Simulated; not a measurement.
Substrate model: Si(111) 1x1 surface, 6 top atoms, 3 bilayers, bottom bilayer H-capped and fixed, every top atom capped by H; cell 11.5 x 6.6 Å; two neighbouring H replaced by OH; about 7 Å thick over the host's atoms, 18 atoms held. Method: PBE-D3(BJ) (plane waves to 420 eV, PAW). k mesh 1 x 2 x 1. The slab states were run without spin polarisation. Results hold for this slab, coverage and mesh. No zero-point or entropy terms are included.

End point of the saddle search for this step: TMB exchanges a ligand with a surface O-H group and alkane forms. Atoms near the reaction:

```csv
atom,x (Å),y (Å),z (Å)
Si(16),5.737,3.366,9.545
O(46),5.571,3.563,11.192
H(47),4.788,3.195,12.040
O(48),2.017,3.422,11.183
B(a0),6.098,3.368,12.746
C(a1),4.505,2.876,13.371
H(a2),4.114,1.879,13.123
H(a3),4.923,2.802,14.384
H(a4),3.684,3.605,13.421
C(a5),6.493,4.802,13.307
H(a6),6.715,4.771,14.385
H(a7),7.403,5.166,12.806
H(a8),5.711,5.559,13.149
C(a9),7.116,2.158,12.865
H(a10),7.438,2.011,13.907
H(a11),6.706,1.200,12.516
H(a12),8.026,2.360,12.280
```

Which atoms move along the unstable mode, and how sharp is the barrier?


| atom | x | y | z (unit mode) |
|---|---|---|---|
| H(47) | -0.09 | -0.16 | 0.76 |
| B(a0) | 0.12 | 0.09 | -0.36 |
| O(46) | 0.27 | 0.07 | -0.06 |
| H(a3) | 0.11 | 0.07 | -0.21 |
The curvature along the mode is -9.5 eV/Å^2 (its overall sign is arbitrary for the vector); the point lies 0.87 eV over the start.

Here TMB is trimethylboron.
